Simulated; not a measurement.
## Band gap of PbTe (within 0.1 Å of Fm-3m, No. 225, 8 atoms in the cell; rocksalt, the ambient-pressure phase, reached by relaxing the high-pressure Pnma start mp-1079574) at several levels of theory

No measured value is used here.

```csv
level (code),value (eV),cell (Å³/atom)
LDA,0.57,32.46
PBEsol,0.65,33.43
PBE-D3(BJ),0.74,33.84
PBE-D4,0.74,33.88
r²SCAN+rVV10,1.02,34.17
```

Computed values are for a static lattice. Spin–orbit coupling is included only where a level's name says +SOC; with heavier elements it mostly lowers gaps and can invert bands.  PBE-D3(BJ), PBE-D4: the gap is read on the k mesh or supercell of the run alone and can be too large. PBE-D3(BJ), PBE-D4: a distance lies near a switch of the dispersion term, which can move the cell. PBE-D3(BJ), PBE-D4: the relaxation could not lower the start's symmetry, so the cell can be a saddle point above a distorted one. Each level is taken at its own relaxed cell. Cutoffs and k meshes differ between the levels. The program's density-functional and Hartree–Fock values are scalar-relativistic unless marked +SOC, with PAW data made under PBE.

A start named mp-… is a Materials Project structure, which need not be a measured phase.

The program is a code for electronic structure.
